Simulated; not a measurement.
Arrangements of (Al,Ga)(P,As) (zinc blende start, 16 atoms, Al 0.500, Ga 0.500, P 0.250, As 0.750; order is that of Al and Ga on the cation sites, where 0 is random and negative favours unlike neighbours; against end members of that type):

A. P1 cell, first-shell order -0.17
B. C2 cell, first-shell order -0.33
C. Ima2 cell, first-shell order -0.17
D. Cmm2 cell, first-shell order -0.33

These are PBE (plane waves to 420 eV, PAW) values and carry that method's errors. No spin–orbit coupling; PBE gaps are too small against experiment.

Mixing enthalpies per cation–anion pair, lowest first: C (11 meV), A (16 meV), D (19 meV), B (21 meV).

The first-shell order counts neighbours within the cation sublattice alone and doesn't fix the enthalpy alone: A and C share it yet differ. It leaves out how P and As are arranged and which cations bond to which anions.
